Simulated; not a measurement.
**A computed series for CaF2: thickness series**

Start from CaF$_{2}$ in the fluorite structure (space group Fm-3m, No. 225; a = 5.5108 Å). Axes: x, y, z lie along the cube axes.

Free-standing slabs (3 atom(s) a layer) normal to [111] with 15 Å of vacuum; in-plane cell held at bulk.

Level of theory: PBE, PAW, cutoff 420 eV, scalar-relativistic without spin-orbit coupling.

Candidates:
(a) 3 layers
(b) 5 layers
(c) 4 layers
(d) 1 layer

Base values:

- Smallest direct gap: 7.39 eV

**Question.** Order them by smallest direct gap, lowest first.

**Answer.** (d) 1 layer (6.35 eV), (a) 3 layers (6.82 eV), (c) 4 layers (6.87 eV), (b) 5 layers (6.89 eV)

Stability against distortions was not tested.
